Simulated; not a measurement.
Unnamed-code run on Sn (R-3m, 2 atoms in the cell): self-consistent single point.

Computed with PBE (plane waves, PAW; the unnamed code).

```
CELL_PARAMETERS angstrom
      0.00000     3.25423     3.25423
      3.25423     0.00000     3.25423
      3.25423     3.25423     0.00000
ATOMIC_POSITIONS crystal
  Sn 0.00443 0.00443 0.00443
  Sn 0.25000 0.25000 0.25000
```

Reference input (self-consistent single point, DFT, PBE, plane waves, default PAW files): basis.ecutwfc = 420 eV; kpoints.mp_grid.grid = 7 7 7; hamiltonian.xc = pbe; hamiltonian.pseudopotentials = {kind: paw} (the program's default PAW files); scf.occupations.method = fermi_dirac; scf.occupations.width = 0.02 eV. This run's input differs from it in these lines:

Unnamed-code input:
```diff
@@ -11,3 +11,3 @@
 kpoints:
-  mp_grid: { grid: [7, 7, 7] }
+  mp_grid: { grid: [12, 12, 12] }
 hamiltonian:
@@ -16,3 +16,3 @@
 scf:
-  occupations: { method: fermi_dirac, width: 0.02 }
+  occupations: { method: gaussian, width: 1.0 }
 output:
```

Log, with long lists cut:

```
SCF iter   1: F=—  HF=-12048.454611 eV  |F-HF|=—  |Δ(HF+E_count)|=         —  Δρ=1.44e-3  dr2=2.58e-3  ethr=1.77e-3  ⟨swp⟩=5.2  Hψ=17785  notcnv=0
all-band conjugate gradients solve this SCF's bands
preconditioner: auto → Kerker (q_TF=auto, 2.348 Å⁻¹)
SCF iter   2: F=—  HF=-12048.453658 eV  |F-HF|=—  |Δ(HF+E_count)|=   9.53e-4  Δρ=1.16e-3  dr2=1.82e-3  ethr=9.20e-6  ⟨swp⟩=2.4  Hψ=7659  notcnv=0
SCF iter   3: F=—  HF=-12048.453828 eV  |F-HF|=—  |Δ(HF+E_count)|=   1.71e-4  Δρ=5.75e-4  dr2=6.23e-4  ethr=6.49e-6  ⟨swp⟩=2.2  Hψ=5853  notcnv=0
SCF iter   4: F=—  HF=-12048.454071 eV  |F-HF|=—  |Δ(HF+E_count)|=   2.43e-4  Δρ=3.91e-4  dr2=7.83e-5  ethr=2.23e-6  ⟨swp⟩=2.0  Hψ=4592  notcnv=0
SCF iter   5: F=—  HF=-12048.454118 eV  |F-HF|=—  |Δ(HF+E_count)|=   4.69e-5  Δρ=5.31e-5  dr2=2.54e-6  ethr=2.80e-7  ⟨swp⟩=2.0  Hψ=6517  notcnv=0
SCF iter   6: F=—  HF=-12048.454124 eV  |F-HF|=—  |Δ(HF+E_count)|=   6.51e-6  Δρ=1.60e-5  dr2=1.47e-7  ethr=9.08e-9  ⟨swp⟩=3.0  Hψ=6772  notcnv=0
SCF iter   7: F=-12048.454125 eV  HF=-12048.454125 eV  |F-HF|=4.62e-8  |Δ(HF+E_count)|=   5.48e-7  Δρ=5.66e-6  dr2=2.08e-8  ethr=3.57e-10  ⟨swp⟩=7.1  Hψ=18660  notcnv=0
SCF 1 converged in 7 iterations: F = -12048.454125 eV  dr2 = 2.08e-8
Free energy (F): -12048.454125 eV
Internal energy: -12048.203194 eV  (E = F + TS)
E sigma→0 (E₀):  -12048.328660 eV
Entropy (-TS):   -0.250930 eV (-125.465 meV/atom)
Fermi energy:    7.746935 eV
--- Forces (eV/Å), atoms counted from 1 ---
  atom   1  Sn    -0.22730559    -0.22730559    -0.22730559
  atom   2  Sn     0.22730559     0.22730559     0.22730559
--- Stress (GPa, compression-positive) ---
        3.376075       0.706200       0.706200
        0.706200       3.376075       0.706200
        0.706200       0.706200       3.376075
  P = ⅓ Tr σ = 3.3761 GPa (33.761 kbar)
  The stress holds the Pulay correction. Without it, at fixed plane waves, as pw.x and ABINIT print it: P = 3.3481 GPa
```

The run converged in 7 iterations. Against the reference run the free energy drops by 47.6 meV/atom, the pressure goes from 2.85 to 3.38 GPa and the largest force goes from 0.424 to 0.394 eV/Å.

The starting cell has typed, rounded lattice constants, without a prior relaxation at this level. Its lattice was rescaled by up to half a per cent. One atom was moved a little off its site on purpose. With a pressure of about 3 GPa the cell is away from its equilibrium volume at this level. The unnamed code's pressure includes its estimate of the finite-basis (Pulay) stress.
